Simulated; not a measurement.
A bare MgO wire along [100], square section, 50 atoms a period, relaxed period 4.090 Å, atoms relaxed at each strain.

```
strain  energy (meV a period)  axial force (nN)
------  ---------------------  ----------------
-0.015                 +119.5             -6.39
+0.015                 +105.7             +5.29
```

Calculation: PBE (plane waves to 420 eV, PAW). Mesh 1×1×8. No spin polarisation. One-dimensional cell, images about 11 Å apart. An idealised model, cut from the bulk lattice. Only distortions within the start's symmetry and period were free. Buckling under compression is shut out by symmetry and the short period. Energies are free energies at a Fermi–Dirac width of 0.02 eV, from the unstrained cell.

Largest distance between nuclei across the axis 11.9 Å.

Q: Work out the axial stiffness dF/dε in two ways, and what it means for a modulus.

A: From the forces: (+5.29 − (-6.39))/0.030 = 389 nN. From the energies: (E₊ + E₋)/(ε² c) = 0.2252 eV/(0.015² × 4.090 Å) = 244.7 eV/Å = 392 nN. The two agree to within 1 %. A modulus needs an area, which is a convention at this size: a disc as wide as the nuclei (11.9 Å) gives 350 GPa, one 2.5 Å wider 239 GPa.
